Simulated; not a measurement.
## Effect of Cr → Sc on Cr

The reference is Cr in the bcc (W type) structure (space group Im-3m, No. 229; a = 2.831 Å; non-magnetic).

Now apply this change: every Cr is replaced by Sc; the structure is relaxed again.

Calculations: unnamed code, r2SCAN, PAW, cutoff 500 eV, no spin-orbit coupling, earlier PAW set. k-mesh 18×18×18 (Γ-centred); smearing 0.05 eV (Fermi–Dirac), for the changed cell.

```tsv
quantity	base	changed	shift
volume per atom	11.34 Å³	25.13 Å³	+13.79 Å³
lattice parameter a	2.831 Å	3.691 Å	+0.860 Å
space group	Im-3m (No. 229)	Im-3m (No. 229)	–
band gap	zero	zero	–
```

Final structure:

```xyz
1
Lattice="-1.8453 1.8453 1.8453 1.8453 -1.8453 1.8453 1.8453 1.8453 -1.8453" Properties=species:S:1:pos:R:3 pbc="T T T"
Sc     0.0000     0.0000     0.0000
```

Cost of the whole job for the changed cell (relaxation, final SCF and bands): around 40 core-seconds (rough).

Whether these cells are dynamically stable was not tested. Bcc is the high-temperature form of Sc, here relaxed without thermal motion; at room temperature Sc is hcp. Starting moments died away, wholly or in part, for the base; another magnetic solution may exist. All final runs are without spin polarisation. Sc has a high density of states at the Fermi level and may be magnetic at this level. Real Cr is antiferromagnetic at low temperature and ambient pressure, an order that this cell doesn't hold.
